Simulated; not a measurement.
Consider a 32-atom cell of Cd(Se,Te) started in the zinc blende structure, site fractions Se 0.500, Te 0.500, short-range order 0.00 in the first shell of the mixed sites (0 is random, a negative value favours unlike neighbours), space group P1 at the end. Its start:

```xyz
32
Lattice="-6.4179 6.4178 6.4179 6.4178 -6.4178 6.4178 6.4184 6.4183 -6.4179" Properties=species:S:1:pos:R:3 pbc="T T T"
Cd     6.4179     3.2089    -3.0351
Cd     6.3257    -0.0884    -0.0872
Cd     6.4171    -3.2053     3.0339
Cd     3.2093     6.4179    -3.2108
Cd     0.0894     0.0875     0.0909
Cd     3.2092     3.0316     0.0037
Cd     3.2088     0.0026     3.2103
Cd     6.3291     3.1207     3.2965
Cd     3.2074    -3.0316     6.4158
Cd    -0.1793     6.4160     0.0022
Cd     0.0931     3.2978     3.1249
Cd     3.1206     6.3283     3.2980
Cd     0.1799     0.0006     6.4167
Cd     3.1189     3.1151     6.3300
Cd    -3.1166     6.5055     3.1206
Cd    -3.1202     3.3013     6.5081
Se     1.6533    -1.5538     4.7681
Te     7.9735     1.6088     1.5126
Te     1.5540     4.7623    -1.5622
Te    -1.5076     1.6518     4.8143
Se     1.6538     1.6029     1.6951
Te     4.8154     4.8077     1.5609
Se     4.7162     1.5563     4.8105
Te    -4.7661     4.8610     4.7704
Se    -1.6035     4.8212     1.6465
Te     1.5554     8.0237     1.6110
Se     1.5551     4.7638     4.8541
Te     4.8137    -4.7642     4.8119
Se     1.6551     1.6047     8.0162
Te     4.8172     4.7210    -4.8556
Se     4.8123     1.5538    -1.6066
Se     4.8120    -1.5103     1.6479
```

The mixing enthalpy is taken against the end members in the zinc blende type (which need not be the stable form of CdSe), relaxed in the same cell and mesh.

Method: PBE (plane waves to 420 eV, PAW). Scalar-relativistic, without spin–orbit coupling; with elements this heavy it can move edges by tenths of an eV. Its k-point mesh 3×3×3, Fermi–Dirac width 0.01 eV.

| end member | weight | volume per atom (Å³) | PBE gap (eV) |
|---|---|---|---|
| CdSe | 0.500 | 29.73 | 0.49 |
| CdTe | 0.500 | 36.26 | 0.58 |

Predict the alloy's volume, bond lengths, mixing enthalpy and gap.


- volume per atom: 32.84 Å³
- Cd–Se bonds: 2.703 Å on average, from 2.679 to 2.725 (32)
- Cd–Te bonds: 2.849 Å on average, from 2.827 to 2.871 (32)
- mixing enthalpy per site of the mixed sublattice: 19 meV
- departure of the mean lattice parameter from Vegard's line: under 0.15 %, inside the noise of the relaxations
- PBE gap over the mesh and listed points off it: 0.38 eV
- gap bowing from this cell (PBE): 0.6 eV
